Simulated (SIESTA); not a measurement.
A self-consistent single point of a (001) slab of MnO (cut from a parent of space group no. 225; 8 atoms in the cell) with SIESTA.

Computed with GGA PBE+U, numerical atomic orbitals DZP, PseudoDojo PBE standard norm-conserving potentials (rewritten from UPF to PSML) in SIESTA.

```xyz
8
Lattice="3.1239 0.0000 0.0000 -3.1239 3.1239 0.0000 0.0000 0.0000 20.6267" Properties=species:S:1:pos:R:3 pbc="T T T"
Mn     0.0000     0.0000     9.2089
Mn     1.5619     1.5619     7.0000
Mn     0.0000     0.0000    13.6267
Mn     1.5619     1.5619    11.4178
O      1.5619     1.5619     9.2089
O      0.0000     0.0000     7.0000
O      1.5619     1.5619    13.6267
O      0.0000     0.0000    11.4178
```
Moments meant for the start (each program seeds them in its own way; μB, in the order of the atoms Mn Mn Mn Mn O O O O): 4.0 4.0 4.0 4.0 0.0 0.0 0.0 0.0.

Reference input (self-consistent single point, DFT, GGA PBE+U, numerical atomic orbitals DZP, PseudoDojo PBE standard norm-conserving potentials (rewritten from UPF to PSML)): XC.functional = GGA; XC.authors = PBE; potentials = PseudoDojo PBE standard; PAO.BasisSize = DZP; PAO.EnergyShift = 0.01 Ry; MeshCutoff = 300 Ry; kgrid.MonkhorstPack = 5 5 1; OccupationFunction = FD; ElectronicTemperature = 10 meV; Spin = polarized; DM.InitSpin = [1 +4.00, 2 +4.00, 3 +4.00, 4 +4.00, 5 +0.00, 6 +0.00, 7 +0.00, 8 +0.00]; DFTU.ProjectorGenerationMethod = 2; DFTU.proj = [Mn 3d, U = 3.90 eV, J = 0.00 eV]. This run's input differs from it in these lines:

```diff
@@ -32,3 +32,3 @@
 PAO.EnergyShift              0.01 Ry
-MeshCutoff                   300 Ry
+MeshCutoff                   150 Ry
 %block kgrid.MonkhorstPack
```

Output (repeated stretches shortened):

```
        iscf     Eharris(eV)        E_KS(eV)     FreeEng(eV)     dDmax    Ef(eV) dHmax(eV)
   scf:    1   -13626.449691   -13631.090954   -13631.093130  0.747700 -2.041637 10.777720
     spin moment: {S} , |S| = {        0.0        0.0   19.92000 }    19.92000
   scf:    2   -13647.073544   -13639.569770   -13639.570975  0.077075 -2.380862  7.603743
     spin moment: {S} , |S| = {        0.0        0.0   20.00000 }    20.00000
   scf:    3   -13649.237587   -13646.872947   -13646.873236  0.170109 -2.645520  1.454089
     spin moment: {S} , |S| = {        0.0        0.0   20.00000 }    20.00000
   [... lines left out ...]
     spin moment: {S} , |S| = {        0.0        0.0   20.00000 }    20.00000
hubbard_term: recalculating local occupations   18
hubbard_term: maximum change in local occup.    0.000660
   scf:   23   -13647.365874   -13647.365874   -13647.365874  0.000017 -2.794555  0.000182
     spin moment: {S} , |S| = {        0.0        0.0   20.00000 }    20.00000
hubbard_term: recalculating local occupations   19
hubbard_term: maximum change in local occup.    0.000660
   scf:   24   -13647.365863   -13647.365863   -13647.365863  0.000007 -2.794516  0.000128
     spin moment: {S} , |S| = {        0.0        0.0   20.00000 }    20.00000
SCF Convergence by DM+H criterion
max |DM_out - DM_in|         :     0.0000074593
max |H_out - H_in|      (eV) :     0.0001281271
DFT+U population converged by dTol_pop criteria:
max |pop(DFT+U)_i - pop(DFT+U)_j|:     0.0006595357
SCF cycle converged after 24 iterations

Using DM_out to compute the final energy and forces
hubbard_term: recalculating local occupations   20
hubbard_term: maximum change in local occup.    0.000660
hubbard_term: recalculating Hamiltonian and forces

siesta: E_KS(eV) =           -13647.3553

siesta: E_KS - E_eggbox =    -13647.3553

siesta: Atomic forces (eV/Ang):
     1   -0.000000   -0.000000   -0.110180
     2   -0.000000   -0.000000   -0.131293
     3   -0.000000   -0.000000    0.131293
     4   -0.000000    0.000000    0.110181
     5   -0.000000   -0.000000   -0.098737
   [... lines left out ...]
siesta: FreeEng =    -13647.355278
siesta: Cell volume =        201.285154 Ang**3
siesta:          11.77668440          3.06976023  kBar
   [... lines left out ...]
     4     0.600556   14.399444    4.862094  Mn
     5    -0.660602    6.660602    0.133089  O
     6    -0.674527    6.674527    0.084967  O
     7    -0.674527    6.674527    0.084967  O
     8    -0.660602    6.660602    0.133089  O
 Total     0.000000               20.000000

siesta: Electric dipole (a.u.)  =   -0.000000   -0.000000   -0.000000
siesta: Electric dipole (Debye) =   -0.000000   -0.000000   -0.000000
```

The run converged in 24 iterations. Against the reference run the free energy falls by 4.8 meV/atom, the largest force goes from 0.309 to 0.294 eV/Å, the gap on the mesh moves little (0.455 to 0.454 eV) and the size of the net moment stays at 2.50 μB/atom.

The starting cell has typed, rounded lattice constants, without a prior relaxation at this level. The slab is cut from that crystal, and its faces are unrelaxed. Its lattice was rescaled by up to half a per cent. The slab was run ferromagnetic, with all Mn moments parallel, whereas bulk MnO is antiferromagnetic in its ground state; the gap and net moment belong to the ferromagnetic order. Other orders were not searched systematically. With U or open f shells several self-consistent states can exist. Values carry the incompleteness of an atom-centred basis.

Cost on one core of a shared machine: roughly 50 s.
